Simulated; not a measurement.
Starting geometry of a relaxation of a model of amorphous Si₁₂Sn₁₂O₃₆, as a machine-learned potential (CHGNet) left it. It is a model cell: composition and starting density were chosen by hand, and all elements were melted together.

```xyz
60
Lattice="9.9842 0.0000 0.0000 0.0000 9.9842 0.0000 0.0000 0.0000 9.9842" Properties=species:S:1:pos:R:3 pbc="T T T"
Si     7.2999     1.4885     3.5144
Si     2.7051     6.3876     0.1058
Si     3.6271     3.4974     5.2723
Si     4.3895     7.8164     2.2190
Si     0.4002     9.9139     6.9225
Si     8.9994     9.1482     4.2919
Si     2.5018     3.2689     0.5606
Si     6.6679     3.9502     5.0129
Si     7.5402     4.2337     0.1801
Si     6.0293     9.6723     0.1907
Si     7.0437     5.5951     7.5729
Si     5.3872     2.3801     1.4404
Sn     4.3034     2.8498     8.0099
Sn     0.2553     3.1498     8.1271
Sn     0.5408     3.4996     3.3918
Sn     6.4652     9.1009     6.9382
Sn     1.3259     7.2935     2.9958
Sn     9.2506     1.0509     0.6693
Sn     3.1822     0.2301     5.0443
Sn     0.0461     6.7152     6.3410
Sn     9.2000     7.1283     9.9263
Sn     2.9856     9.3316     8.9071
Sn     4.3235     6.8106     5.6600
Sn     7.3693     6.6965     3.0595
O      3.2831     4.2479     6.7061
O      5.2104     7.1541     3.4982
O      8.6325     6.0128     7.7740
O      3.9628     6.6478     1.1395
O      4.6176     8.8785     5.9134
O      1.1650     3.0697     1.4524
O      6.5964     5.0218     9.0416
O      2.8543     7.2195     8.6994
O      2.0701     9.9060     6.9260
O      3.8500     2.8935     1.4234
O      5.7990     1.6189     2.8269
O      2.6679     4.7716     9.8942
O      6.1683     6.8447     6.9709
O      8.5533     7.7069     4.9914
O      9.7854     1.1454     7.8124
O      6.8787     4.2904     6.6003
O      5.5129     1.2700     0.2379
O      8.4865     1.9287     2.4973
O      9.8305     8.8443     2.9159
O      3.0061     8.5471     2.6893
O      2.4756     3.4913     4.1608
O      8.4909     3.0356     9.5339
O      5.3348     9.1065     8.7825
O      9.9101     0.0512     5.3341
O      2.3693     2.3597     9.1528
O      4.0304     1.9798     5.8878
O      9.8807     8.4697     7.5068
O      6.4072     3.6217     1.2005
O      1.2659     6.8266     0.8538
O      5.0588     4.0974     4.6540
O      8.4795     5.3574     0.9210
O      5.4004     8.8630     1.4676
O      7.5633     4.9217     4.0899
O      7.2238     2.4139     4.8618
O      7.5662     9.9228     4.0070
O      7.6409     9.6206     0.2191
```

Method: PBE, scalar-relativistic without spin-orbit coupling (plane waves to 420 eV, PAW). Sampling: the zone centre alone; Fermi-Dirac width 0.02 eV; no spin polarisation. The cell may change its volume and shape.

Bonds are counted up to Si-Si 2.60 Å, Si-Sn 2.75 Å, Si-O 1.92 Å, Sn-Sn 3.06 Å, Sn-O 2.82 Å, O-O 1.58 Å. Two cations that share two anions don't count as bonded, nor two that share one unless they lie closer than Si-Si 2.38 Å, Si-Sn 2.68 Å, Sn-Sn 2.97 Å.

Problem. What does the relaxation do?

Solution. The energy falls by 24 meV/atom in 20 steps, and the largest force component goes from 0.64 to 0.025 eV/Å. Self-consistency was reached. The volume changes by +5.0 %, to 1044.7 Å³ (the energy change holds a step of up to some meV/atom where a fresh plane-wave basis is taken at the new cell). Stress components of up to 0.1 GPa stay. Mean coordination at one set of cut-offs (metal atoms count anions alone where O, N, F or Cl are present): Si 4.00 to 4.00, Sn 3.08 to 3.08, O 2.36 to 2.36.

Problem. Which 6 atoms move most, and how (Å, apart from the cell's own change and a common shift)?

Solution. 
```json
[
 {"atom": "O55", "dx": "0.28", "dy": "-0.31", "dz": "-0.32"},
 {"atom": "O49", "dx": "-0.31", "dy": "0.41", "dz": "-0.08"},
 {"atom": "Sn14", "dx": "-0.28", "dy": "-0.36", "dz": "-0.25"},
 {"atom": "O45", "dx": "-0.20", "dy": "-0.43", "dz": "0.03"},
 {"atom": "Sn16", "dx": "0.03", "dy": "-0.29", "dz": "0.32"},
 {"atom": "O36", "dx": "-0.28", "dy": "0.22", "dz": "0.22"}
]
```
